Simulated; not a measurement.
## Pt under a change: biaxial strain +3.00 %, plane normal [001], relaxed out of plane

The reference is Pt in the fcc (Cu type) structure (space group Fm-3m, No. 225; a = 3.972 Å; relaxed with 0.1 eV smearing). Axes: x, y, z lie along the cube axes.

Now apply this change: tensile biaxial strain of 3.00 % in the plane normal to [001], as in epitaxy on a mismatched substrate; the out-of-plane cell vector and the atoms relax.

Method: PBE/PAW, spin-orbit coupling left out. k-mesh 28×28×28 (Γ-centred); smearing 0.1 eV (Fermi–Dirac).

The volume per atom goes up by 0.23 Å³ (15.67 Å³ → 15.90 Å³) and the space group goes from Fm-3m (No. 225) to I4/mmm (No. 139). The shortest interatomic distance falls by 0.0172 Å (2.809 Å → 2.791 Å) and the energy increases by 15 meV/atom. The pressure (mean of the normal stresses, compression positive) goes from zero to -3.0 GPa and the band gap is still zero. The out-of-plane strain comes out as -4.36 % and the ratio −ε⊥/ε∥ comes out as 1.45. The mean in-plane stress (compression positive) is -4.6 GPa.

Cost of the whole job for the changed cell (relaxation, final SCF and bands): around 110 core-seconds (rough).

Stability against distortions was not tested. The final runs are not spin-polarised.
